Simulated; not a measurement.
A 16-atom cell of Be(S,Se) started in the zinc blende structure, site fractions S 0.500, Se 0.500, short-range order -0.33 among the nearest mixed sites (0 is random, a negative value favours unlike neighbours), space group P-4m2 at the end, an ordered arrangement that its symmetry holds. The mixed sublattice has 8 sites.

The mixing enthalpy is taken against the end members in the zinc blende type, relaxed in the same cell and mesh.

All values below come from PBE (plane waves to 420 eV, PAW). Scalar-relativistic, without spin–orbit coupling; PBE gaps are too small against experiment. Its k-point mesh 4×4×4, Fermi–Dirac width 0.01 eV.

```
cell    energy at zero smearing (eV)
------  ----------------------------
BeS                        -7975.724
BeSe                      -44507.498
Be2SSe                    -26241.358
```

Problem. Work out the mixing enthalpy per mixed site and the interaction parameter Ω of a regular solution.

Solution. With x = 4/8 of the second end member, ΔH = [-26241.358 − 4/8 × (-7975.724) − 4/8 × (-44507.498)] / 8 = 31.6 meV against the separate end members. Ω = ΔH / x(1 − x) = 126 meV.
